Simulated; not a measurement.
```
CELL_PARAMETERS angstrom
      8.53171     0.00000     0.00000
      0.00000     7.38493     0.00157
      0.00000     0.00148     6.95020
ATOMIC_POSITIONS crystal
  Cd 0.00000 0.32182 0.98903
  Cd 0.50000 0.33654 0.98883
  Cd 0.25727 0.83737 0.00593
  Cd 0.74273 0.83737 0.00593
  Cd 0.25102 0.15781 0.50679
  Cd 0.74898 0.15781 0.50679
  Cd 0.50000 0.67538 0.50671
  Cd 0.00000 0.67560 0.49081
  Se 0.00000 0.33086 0.37380
  Se 0.50000 0.33579 0.37455
  S  0.25253 0.83331 0.37647
  S  0.74747 0.83331 0.37647
  S  0.25330 0.16409 0.87630
  S  0.74670 0.16409 0.87630
  S  0.50000 0.66974 0.87716
  Se 0.00000 0.66911 0.87616
```

The mixing enthalpy is taken against the end members in the wurtzite type, relaxed in the same cell and mesh.

Methods: PBE (plane waves to 420 eV, PAW); HSE06 (plane waves to 420 eV, PAW). Geometries and values that name no level are of the first. Spin–orbit coupling is left out; PBE gaps are too small against experiment. Its k-point mesh 3×4×4, Fermi–Dirac width 0.01 eV. HSE06 ran on meshes of its own (2×3×3); its edges and gaps are taken over the mesh and over extra points off it, mostly where PBE has its edges.

Problem. Give the composition and order of this alloy cell, and its volume, bond lengths, mixing enthalpy and gap.

Solution. A 16-atom cell of Cd(S,Se) started in the wurtzite structure, site fractions S 0.625, Se 0.375, short-range order -0.24 in the first shell of the mixed sites (0 is random, a negative value favours unlike neighbours), space group Pm at the end.
```
Quantity                                                                                                Value
----------------------------------------------------------  -------------------------------------------------
volume per atom                                                                                      27.37 Å³
Cd–S bonds                                                       2.574 Å on average, from 2.562 to 2.582 (20)
Cd–Se bonds                                                      2.672 Å on average, from 2.660 to 2.682 (12)
mixing enthalpy per site of the mixed sublattice                                                        8 meV
departure of the mean lattice parameter from Vegard's line  under 0.15 %, inside the noise of the relaxations
PBE gap over the mesh and listed points off it                                                        0.84 eV
HSE06 gap (2×3×3 mesh)                                                                                1.81 eV
gap bowing from this cell (PBE)                                                                        0.3 eV
```
